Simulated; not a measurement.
# GaSe, stacking variants

Base system: GaSe in the beta-GaS type structure (space group P6_3/mmc, No. 194; layered, stacked along the Cartesian z axis).

GaSe is modelled in the hexagonal space group P6₃/mmc (No. 194), Pearson symbol hP8. Lattice parameters: a = b = 3.7690 Å, c = 15.9597 Å, α = β = 90.00°, γ = 120.00°. Ga on 4f is bonded to 1 Ga at 2.444 Å and 3 Se at 2.475 Å (distorted tetrahedral). Se on 4f is surrounded by 3 Ga at 2.475 Å (trigonal pyramidal). (Neighbours: up to the widest gap in distance over summed covalent radii, below 1.35, at either atom; far metal-metal contacts left out.)

Each stacking is fully relaxed; a/√3 is a third of the long diagonal of a hexagonal layer's cell, and shifts in brackets are in units of the in-plane vectors.

Calculations: PBE-D3(BJ) (PAW, no spin-orbit coupling).

Notes on the quantities. energy relative to the base: σ→0.

```tsv
variant	energy relative to the base	band gap	shortest interatomic distance	density
base	0 meV/atom	0.87 eV	2.444 Å	5.03 g/cm³
two layers a cell, second turned by 180° and shifted by a/√3 the other way, start P6_3/mmc	-1 meV/atom	0.74 eV	2.444 Å	5.07 g/cm³
one layer a cell, next layer shifted by a/√3 one way, start R3m	-1 meV/atom	0.81 eV	2.443 Å	5.05 g/cm³
two layers a cell, second turned by 180° and shifted by a/√3 one way, start P6_3/mmc	+19 meV/atom	1.25 eV	2.444 Å	4.68 g/cm³
one layer a cell, next layer not shifted, start P-6m2	+19 meV/atom	1.25 eV	2.443 Å	4.68 g/cm³
two layers a cell, second shifted by a/√3 one way, start P-6m2	-1 meV/atom	0.81 eV	2.443 Å	5.05 g/cm³
```

No phonon test of stability was made.
